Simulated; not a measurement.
Base system: BeSe in the zinc blende structure (space group F-43m, No. 216; a = 5.129 Å).

One thing is altered: hydrostatic tension (pressure −1 GPa).

Levels (PAW): PBEsol (420 eV, spin-orbit coupling left out); r2SCAN (500 eV, spin-orbit coupling left out); HSE06 (420 eV, no spin-orbit coupling).

At the geometry relaxed with PBEsol, these levels gave the following band gaps, in shuffled order: (a) 3.11 eV, (b) 2.49 eV, (c) 3.47 eV.

Q: Match each gap to its level.

A: (a) r2SCAN; (b) PBEsol; (c) HSE06.

Single points use the geometry relaxed with PBEsol. The hybrid gap comes from the SCF mesh plus the semilocal run's edge points and a few special points and is an upper bound. Load acts through the strain it causes; cell and atoms are relaxed under it. Whether these cells are dynamically stable was not tested.
